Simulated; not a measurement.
Band offset of ZnS/ZnSe (110) on ZnSe by the potential line-up, from a (110) superlattice of 5 layers of ZnS and 7 of ZnSe (both in the zinc blende type), in-plane lattice that of ZnSe; the cell holds Zn12S5Se7. Offsets are the edge of ZnSe less that of ZnS.

Values marked by level come from PBE (plane waves to 420 eV, PAW); r2SCAN (plane waves to 500 eV, PAW); HSE06 (plane waves to 420 eV, PAW). Geometries and values that name no level are of the first. Scalar-relativistic, without spin–orbit coupling; PBE gaps are too small against experiment. Its k-point mesh 6×4×1, Fermi–Dirac width 0.01 eV. HSE06 ran on meshes of its own (5×4×5); its edges and gaps are taken over the mesh and over extra points off it, mostly where PBE has its edges.

```csv
quantity (eV),ZnS,ZnSe
valence edge over the bulk's mean potential (HSE06),1.103,0.737
conduction edge over the same (HSE06),3.632,2.991
```

In the superlattice the mean electrostatic potential energy in ZnSe lies +0.710 eV against that in ZnS (PBE).

**Question.** Work out the offsets.

**Answer.** Valence: 0.737 − (1.103) + (+0.710) = +0.34 eV. Conduction: 2.991 − (3.632) + (+0.710) = +0.07 eV.
